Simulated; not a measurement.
Computed with PBE (plane waves to 420 eV, PAW).

Plane-averaged electrostatic potential energy along the normal, in eV from the Fermi level, for a constructed model of the (110) surface of bcc Nb, a layer of Mg in place of the second plane (bottom of the slab: a bare face, its two planes held):

(z (Å), V (eV)): (3.72, 4.54); (4.01, 4.53); (4.30, 4.53); (4.58, 4.51); (4.87, 4.49); (5.16, 4.45); (5.44, 4.36); (5.73, 4.19); (6.02, 3.88); (6.30, 3.30); (6.59, 2.23); (6.88, 0.28); (7.16, -3.65); (7.45, -10.84); (7.73, -18.35); (8.02, -21.65); (8.31, -18.67); (8.59, -11.20); (8.88, -3.93); (9.17, -1.02); (9.45, -2.61); (9.74, -8.90); (10.03, -16.84); (10.31, -21.31); (10.60, -19.53); (10.89, -12.61); (11.17, -4.98); (11.46, -1.27); (11.74, -2.10); (12.03, -7.64); (12.32, -15.65); (12.60, -20.96); (12.89, -20.25); (13.18, -13.97); (13.46, -6.14); (13.75, -1.77); (14.04, -2.22); (14.32, -7.52); (14.61, -15.46); (14.90, -20.89); (15.18, -20.46); (15.47, -14.42); (15.76, -6.44); (16.04, -1.17); (16.33, 0.54); (16.61, 0.01); (16.90, -2.52); (17.19, -7.95); (17.47, -12.88); (17.76, -12.03); (18.05, -6.30); (18.33, -1.53); (18.62, 0.25); (18.91, -0.14); (19.19, -3.53); (19.48, -10.73); (19.77, -18.30); (20.05, -21.65); (20.34, -18.81); (20.62, -11.50); (20.91, -4.06); (21.20, 0.19); (21.48, 2.32); (21.77, 3.49); (22.06, 4.14); (22.34, 4.48); (22.63, 4.66); (22.92, 4.76); (23.20, 4.81); (23.49, 4.84); (23.78, 4.85); (24.06, 4.85); (24.35, 4.86)

Model: 6-atom slab, 11.4 Å thick at the start, 14x14x1 mesh, Fermi-Dirac 0.1 eV, dipole correction, 2 atoms held, the rest relaxed; start symmetry kept, larger cells not searched; no spin, no spin-orbit, no U. It is one candidate, not shown to be the stable structure of the face.

**Question.** The surface cell has an area of 7.75 Å². What dipole along the normal does the step between the two vacuum levels imply?

**Answer.** the top vacuum level lies 0.32 eV above the bottom one; p = −ε₀ A ΔV (ε₀ = 0.005526 e/(V·Å)) gives -0.01 e·Å a cell.
